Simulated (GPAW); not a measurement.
A user runs GPAW on BiHSe₂O₆ (Cc, 20 atoms in the cell) and asks whether the run is sound. The aim is a self-consistent single point with DFT LDA (Perdew-Wang 92), LCAO dzp, GPAW PAW datasets LDA (gpaw-data 1.0.1).

Cell that was meant: a = 4.6225 Å, b = 4.6225 Å, c = 16.4545 Å, α = 90.12°, β = 90.12°, γ = 103.64°.

Part of the input:

```python
              pbc=True)

calc = GPAW(mode='lcao',
            h=0.5,
            basis='dzp',
            xc='LDA',
            kpts={'size': (4, 4, 1), 'gamma': True},
```

The program printed (abridged):

```
Input parameters:
  basis: dzp
  convergence: {density: 1e-05}
  h: 0.5
  kpts: {gamma: True,
         size: (4, 4, 1)}
  maxiter: 100
   [... lines left out ...]
  19 O      2.546749    1.584891    5.135256    ( 0.0000,  0.0000,  0.0000)

Unit cell:
           periodic     x           y           z      points  spacing
  1. axis:    yes    2.857310   -3.633570    0.000000     8     0.5615
  2. axis:    yes    2.857310    3.633570    0.000000     8     0.5615
  3. axis:    yes   -0.057954    0.000000   16.454408    32     0.5142

  Lengths:   4.622451   4.622451  16.454510
  Angles:   90.124740  90.124740 103.639502

Effective grid spacing dv^(1/3) = 0.5505
     iter     time        total  log10-change:
                         energy   eigst   dens
iter:   1 --:--:--  -191.891623        c
iter:   2 --:--:--  -175.132007        c -0.59
iter:   3 --:--:--  -113.916909        c -0.62
iter:   4 --:--:--  -107.252619        c -0.83
iter:   5 --:--:--   -97.702605        c -0.91
iter:   6 --:--:--   -97.328772        c -1.11
iter:   7 --:--:--   -96.381014        c -1.19
iter:   8 --:--:--   -96.482154        c -1.49
iter:   9 --:--:--   -96.947350        c -1.63
iter:  10 --:--:--   -97.097115        c -1.85
iter:  11 --:--:--   -97.455288        c -1.92
iter:  12 --:--:--   -97.465109        c -2.29
iter:  13 --:--:--   -97.446118c       c -2.49
iter:  14 --:--:--   -97.434174c       c -2.59
iter:  15 --:--:--   -97.425699c       c -2.84
iter:  16 --:--:--   -97.429929c       c -2.98
iter:  17 --:--:--   -97.458634c       c -3.07
   [... 13 lines left out ...]
iter:  31 --:--:--   -97.461601c       c -4.65
iter:  32 --:--:--   -97.461295c       c -4.71
iter:  33 --:--:--   -97.461119c       c -4.83
iter:  34 --:--:--   -97.460768c       c -4.91
iter:  35 --:--:--   -97.460690c       c -5.06c
Converged after 35 iterations.

Dipole moment: (-0.899966, -0.000000, -36.333788) |e|*Ang

Energy contributions relative to reference atoms: (reference = -1457504.544648)

Kinetic:       +198.914456
Potential:     -395.575276
External:        +0.000000
XC:            -202.412051
Entropy (-ST):   +0.000000
Local:         +301.612181
SIC:             +0.000000
--------------------------
Free energy:    -97.460690
Extrapolated:   -97.460690

Showing only first 2 kpts
 Kpt  Band  Eigenvalues  Occupancy
  0    62      5.55423    2.00000
  0    63      5.63002    2.00000
  0    64      5.75583    0.00000
  0    65      6.23347    0.00000

  1    62      5.61326    2.00000
  1    63      5.71459    2.00000
  1    64      5.84412    0.00000
  1    65      6.01879    0.00000

   [... lines left out ...]
Fermi level: 5.57471
No gap
   [... lines left out ...]
 10 O   376.07667  185.71634 -189.62256
 11 O   376.07667 -185.71634 -189.62256
 12 O   471.18808  338.77192  -34.06409
 13 O   471.18808 -338.77192  -34.06409
 14 O  -973.32721  -77.31698 -191.69103
 15 O  -973.32721   77.31698 -191.69103
 16 O     7.09068  539.30856  241.40340
 17 O     7.09068 -539.30856  241.40340
 18 O  -859.83673 -131.23169  -46.69825
 19 O  -859.83673  131.23169  -46.69825
```

### Question
Can these results be used? Check the input.

### Answer
The run is not sound. The fault is a real-space grid far too coarse for these potentials (h = 0.5 Å). The dzp orbital basis itself is unchanged, but such a grid cannot represent the density, the potential and the orbitals near the nuclei, and energies and forces go wrong. To fix it, use a finer grid spacing and check convergence with h. The run converged in 35 iterations without an error; against the sound input the free energy rises by 563 meV/atom, the largest force goes from 0.713 to 995.0 eV/Å and no clean gap remains on the mesh (levels overlap or are partly filled), against 3.50 eV before.

An input that runs soundly differs in these lines (not the only fix; some lines may just follow from the change or write a value another way):
```diff
-            h=0.5,
+            h=0.2,
```

With that input, the run converged in 23 iterations: free energy E − TS (from the program's reference atoms) -108.7168 eV; top of the valence band (on the code's own zero) 1.35 eV; gap on the k-point mesh 3.50 eV; largest force (vector length) 0.713 eV/Å (DFT LDA (Perdew-Wang 92), LCAO dzp, GPAW PAW datasets LDA (gpaw-data 1.0.1)).

On the sound input: the starting cell comes from a database of computed structures (which also holds hypothetical and non-ambient phases and stackings), without a prior relaxation at this level. Spin-orbit coupling is off. Values carry the incompleteness of an atom-centred basis.
